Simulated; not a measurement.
# A computed series for Ru: response to strain

Consider Ru in the hcp (Mg type) structure (space group P6_3/mmc, No. 194; relaxed with 0.1 eV smearing).

```xyz
2
Lattice="2.7219 0.0000 0.0000 -1.3610 2.3572 0.0000 0.0000 0.0000 4.2940" Properties=species:S:1:pos:R:3 pbc="T T T"
Ru     0.0000     1.5715     3.2205
Ru     1.3610     0.7857     1.0735
```

Cartesian axes are those of the cell as printed.

Strains are applied to the cell and any free atomic positions relax; under biaxial strain the out-of-plane vector relaxes too; under stress the whole cell relaxes.

The values are results of an electronic-structure code, PBE, PAW, cutoff 420 eV, no SOC, not measurements.

Notes on the quantities. energy relative to the base: free energy F; pressure: mean of the normal stresses, compression positive.

```json
[
 {"case": "base", "energy relative to the base": "0 meV/atom", "shortest interatomic distance": "2.661 Å", "pressure": "0.0 GPa", "space group": "P6_3/mmc (No. 194)"},
 {"case": "biaxial strain +1.24 %, plane normal [001], relaxed out of plane", "energy relative to the base": "–", "shortest interatomic distance": "2.661 Å", "pressure": "-5.0 GPa", "space group": "P6_3/mmc (No. 194)"},
 {"case": "isotropic strain +0.77 %", "energy relative to the base": "+6.9 meV/atom", "shortest interatomic distance": "2.681 Å", "pressure": "-6.8 GPa", "space group": "P6_3/mmc (No. 194)"},
 {"case": "uniaxial strain ε_xx = −2.50 %", "energy relative to the base": "+16 meV/atom", "shortest interatomic distance": "2.647 Å", "pressure": "8.4 GPa", "space group": "Cmcm (No. 63)"},
 {"case": "uniaxial strain ε_xx = +5.75 %", "energy relative to the base": "+67 meV/atom", "shortest interatomic distance": "2.671 Å", "pressure": "-14.1 GPa", "space group": "Cmcm (No. 63)"},
 {"case": "uniaxial stress, 5 GPa tension along x", "energy relative to the base": "+2.4 meV/atom", "shortest interatomic distance": "2.657 Å", "pressure": "–", "space group": "Cmcm (No. 63)"}
]
```

Beyond what the load breaks, stability against distortions was not tested. The final runs are not spin-polarised.
